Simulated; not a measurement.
For PbI2 (R-3m, No. 166, 6 atoms in the cell; start COD 9009143), PBE-D3(BJ) (PAW) gives:

- lattice constant a: 4.556 Å
- lattice parameter c: 42.024 Å
- cohesive energy: 2.81 eV/atom

What does r²SCAN (PAW) give for the same quantities?


- lattice constant a: 4.628 Å (increases by 1.6 %)
- lattice parameter c: 43.933 Å (increases by 4.5 %)
- cohesive energy: 2.55 eV/atom (falls by 0.26 eV/atom)

Changes are worked out from the printed values.

Unless a cell is named, each level is at its own relaxed cell (PBE-D3(BJ) 41.98, r²SCAN 45.26 Å³/atom).

Levels without +SOC leave out spin–orbit coupling, which shifts energies and cells of such heavy elements.

Caveats: the relaxation could not lower the start's symmetry, so the cell can be a saddle point above a distorted one (PBE-D3(BJ), r²SCAN). The program's density-functional and Hartree–Fock values are scalar-relativistic unless marked +SOC, with PAW data made under PBE.
